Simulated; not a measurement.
Consider a 64-atom cell of (Al,Ga)As started in the zinc blende structure, site fractions Al 0.500, Ga 0.500, short-range order +0.19 among the nearest mixed sites of the first mixed sublattice (0 is random, a negative value favours unlike neighbours), space group P1 at the end. Its start:

```yaml
crystal:
  lattice:
    - [11.48030, 0.00001, -0.00001]
    - [0.00001, 11.48030, -0.00001]
    - [-0.00001, -0.00001, 11.48030]
  atoms:
    - { symbol: Al, position: [0.50009, 0.99978, 0.00015] }
    - { symbol: Al, position: [0.75024, 0.24989, 0.00014] }
    - { symbol: Al, position: [0.74998, 0.99998, 0.25003] }
    - { symbol: Al, position: [0.99989, 0.00023, 0.00014] }
    - { symbol: Ga, position: [0.24984, 0.24995, 0.00001] }
    - { symbol: Ga, position: [0.50003, 0.50014, 0.00004] }
    - { symbol: Al, position: [0.74979, 0.75012, 0.00015] }
    - { symbol: Al, position: [0.25022, 0.00019, 0.24976] }
    - { symbol: Al, position: [0.50017, 0.24981, 0.25016] }
    - { symbol: Al, position: [0.74999, 0.49992, 0.24989] }
    - { symbol: Al, position: [0.50010, 0.00016, 0.49981] }
    - { symbol: Al, position: [0.74982, 0.24986, 0.49984] }
    - { symbol: Al, position: [0.75002, 0.00004, 0.75005] }
    - { symbol: Ga, position: [0.99994, 0.49989, 0.99997] }
    - { symbol: Ga, position: [0.25008, 0.75008, 0.99999] }
    - { symbol: Al, position: [0.00003, 0.25005, 0.24992] }
    - { symbol: Ga, position: [0.24993, 0.50004, 0.25020] }
    - { symbol: Al, position: [0.49996, 0.75006, 0.24990] }
    - { symbol: Ga, position: [0.99982, 0.99994, 0.50013] }
    - { symbol: Al, position: [0.25020, 0.25022, 0.49991] }
    - { symbol: Al, position: [0.49995, 0.49991, 0.50010] }
    - { symbol: Al, position: [0.75006, 0.75003, 0.50005] }
    - { symbol: Ga, position: [0.24991, 0.99990, 0.75000] }
    - { symbol: Ga, position: [0.49986, 0.25010, 0.74979] }
    - { symbol: Ga, position: [0.74999, 0.50015, 0.74991] }
    - { symbol: Ga, position: [0.99982, 0.74996, 0.25002] }
    - { symbol: Ga, position: [0.00010, 0.50005, 0.49989] }
    - { symbol: Ga, position: [0.25003, 0.74982, 0.50004] }
    - { symbol: Ga, position: [0.99994, 0.24993, 0.75015] }
    - { symbol: Ga, position: [0.25007, 0.49989, 0.74990] }
    - { symbol: Ga, position: [0.50011, 0.74998, 0.75002] }
    - { symbol: Ga, position: [0.00005, 0.75000, 0.74987] }
    - { symbol: As, position: [0.62492, 0.12511, 0.12491] }
    - { symbol: As, position: [0.87471, 0.37477, 0.12525] }
    - { symbol: As, position: [0.87482, 0.12532, 0.37479] }
    - { symbol: As, position: [0.12473, 0.12463, 0.12529] }
    - { symbol: As, position: [0.37519, 0.37483, 0.12500] }
    - { symbol: As, position: [0.62533, 0.62527, 0.12524] }
    - { symbol: As, position: [0.87482, 0.87524, 0.12460] }
    - { symbol: As, position: [0.37488, 0.12498, 0.37504] }
    - { symbol: As, position: [0.62500, 0.37506, 0.37500] }
    - { symbol: As, position: [0.87460, 0.62497, 0.37508] }
    - { symbol: As, position: [0.62530, 0.12470, 0.62482] }
    - { symbol: As, position: [0.87491, 0.37482, 0.62487] }
    - { symbol: As, position: [0.87472, 0.12472, 0.87525] }
    - { symbol: As, position: [0.12509, 0.62498, 0.12481] }
    - { symbol: As, position: [0.37518, 0.87526, 0.12528] }
    - { symbol: As, position: [0.12500, 0.37447, 0.37510] }
    - { symbol: As, position: [0.37543, 0.62504, 0.37502] }
    - { symbol: As, position: [0.62497, 0.87495, 0.37508] }
    - { symbol: As, position: [0.12526, 0.12526, 0.62478] }
    - { symbol: As, position: [0.37486, 0.37504, 0.62463] }
    - { symbol: As, position: [0.62496, 0.62497, 0.62455] }
    - { symbol: As, position: [0.87461, 0.87493, 0.62503] }
    - { symbol: As, position: [0.37523, 0.12491, 0.87517] }
    - { symbol: As, position: [0.62511, 0.37475, 0.87520] }
    - { symbol: As, position: [0.87495, 0.62517, 0.87518] }
    - { symbol: As, position: [0.12526, 0.87518, 0.37485] }
    - { symbol: As, position: [0.12500, 0.62499, 0.62517] }
    - { symbol: As, position: [0.37512, 0.87517, 0.62485] }
    - { symbol: As, position: [0.12514, 0.37521, 0.87489] }
    - { symbol: As, position: [0.37476, 0.62488, 0.87493] }
    - { symbol: As, position: [0.62528, 0.87528, 0.87526] }
    - { symbol: As, position: [0.12483, 0.87505, 0.87516] }
```

The mixing enthalpy is taken against the end members in the zinc blende type, relaxed in the same cell and mesh.

The numbers are results of PBE (plane waves to 420 eV, PAW), not measurements. Spin–orbit coupling is left out; PBE gaps are too small against experiment. Its k-point mesh 2×2×2 shifted by 0.5, 0.5, 0.5, Fermi–Dirac width 0.01 eV.

| end member | weight | volume per atom (Å³) | PBE gap (eV) |
|---|---|---|---|
| AlAs | 0.500 | 23.52 | 1.51 |
| GaAs | 0.500 | 23.76 | 0.14 |

**Question.** Predict the alloy's volume, bond lengths, mixing enthalpy and gap.

**Answer.** 
- volume per atom = 23.60 Å³
- Al–As bonds (within 1.22 times the sum of covalent radii) = 2.480 Å on average, from 2.478 to 2.483 (64)
- As–Ga bonds (within 1.22 times the sum of covalent radii) = 2.488 Å on average, from 2.485 to 2.492 (64)
- mixing enthalpy per site of the mixed sublattice = 5 meV
- departure of the mean lattice parameter from Vegard's line = under 0.15 %, inside the noise of the relaxations
- PBE gap over the mesh and listed points off it = 0.88 eV
